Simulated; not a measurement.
Consider a (10-10) superlattice of 2 layers of GaAs and 6 of MgS (both in the wurtzite type), in-plane lattice that of GaAs; the cell holds Ga4As4Mg12S12 (GaAs and MgS held in this type, which need not be the stable form).

Method: PBE (plane waves to 420 eV, PAW). Spin–orbit coupling is left out; PBE gaps are too small against experiment. Its k-point mesh 8×5×1, Fermi–Dirac width 0.01 eV.

Q: Predict its period and gap.

A: The period comes out as 27.89 Å and the in-plane lattice vector comes out as 4.050 Å. The strain of bulk MgS held on this lattice, in plane and along the normal is -0.10 and +2.79 %, then -1.19 % and the PBE gap of the superlattice over the mesh and listed points off it is 1.04 eV.
